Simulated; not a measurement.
zinc blende AlAs, (111) cell, strained to InP (held in plane at the lattice of InP): strain +4.04 and +4.04 % in plane, -1.83 % along the normal after relaxing.

```
CELL_PARAMETERS angstrom
      4.21436     0.00000     0.00000
     -2.10718     3.64974     0.00000
      0.00000     0.00000     9.74048
ATOMIC_POSITIONS crystal
  Al 0.00000 0.00000 0.99748
  As 0.00000 0.00000 0.25252
  Al 0.33333 0.66667 0.33081
  As 0.33333 0.66667 0.58586
  Al 0.66667 0.33333 0.66414
  As 0.66667 0.33333 0.91919
```

Values marked by level come from PBE (plane waves to 420 eV, PAW); PBE with spin-orbit coupling (plane waves to 420 eV, PAW); HSE06 (plane waves to 420 eV, PAW); HSE06 with spin-orbit coupling (plane waves to 420 eV, PAW). Geometries and values that name no level are of the first. Values not marked SOC have no spin–orbit coupling; PBE gaps are too small against experiment. Its k-point mesh 9×9×3, Fermi–Dirac width 0.01 eV. HSE06 ran on meshes of its own (6×6×2); its edges and gaps are taken over the mesh and over extra points off it, mostly where PBE has its edges.

All levels ran on one geometry.

| level | mesh | gap (eV) | valence edge over the mean potential (eV) | conduction edge (eV) |
|---|---|---|---|---|
| PBE | 9×9×3 | 1.01 | 0.94 | 1.95 |
| HSE06 | 6×6×2 | (withheld) | (withheld) | (withheld) |
| PBE+SOC | 9×9×3 | 0.97 | 0.98 | 1.95 |
| HSE06+SOC | 6×6×2 | (withheld) | (withheld) | (withheld) |

Problem. Some entries are withheld; supply them.

Solution. 
- HSE06, gap (eV): 1.79
- HSE06, valence edge over the mean potential (eV): 0.52
- HSE06, conduction edge (eV): 2.31
- HSE06+SOC, gap (eV): 1.75
- HSE06+SOC, valence edge over the mean potential (eV): 0.56
- HSE06+SOC, conduction edge (eV): 2.31
